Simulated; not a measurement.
**What tensor shear ε_xy = +0.86 % does to ZrC**

The parent structure is ZrC in the rock salt structure (space group Fm-3m, No. 225; a = 4.709 Å; relaxed with 0.1 eV smearing). Axes: x, y, z lie along the cube axes.

Now apply this change: tensor shear ε_xy = +0.86 % (engineering shear γ = 0.0172), atoms relaxed at fixed cell.

Method: PBE, no spin-orbit coupling. Settings: 21×21×21 k-points, 0.1 eV Fermi–Dirac smearing.

The volume per atom is still 13.05 Å³ and the space group becomes Immm (No. 71) (base: Fm-3m (No. 225)). The energy grows by 1.8 meV/atom and the pressure (mean of the normal stresses, compression positive) is still 0.0 GPa. The band gap remains zero and the stress (xx, yy, zz, yz, xz, xy; compression positive) is (0.0, 0.0, 0.0, 0.0, 0.0, -2.6) GPa.

The cells carry an imposed strain or load. Stability against distortions was not tested. All final runs are without spin polarisation.
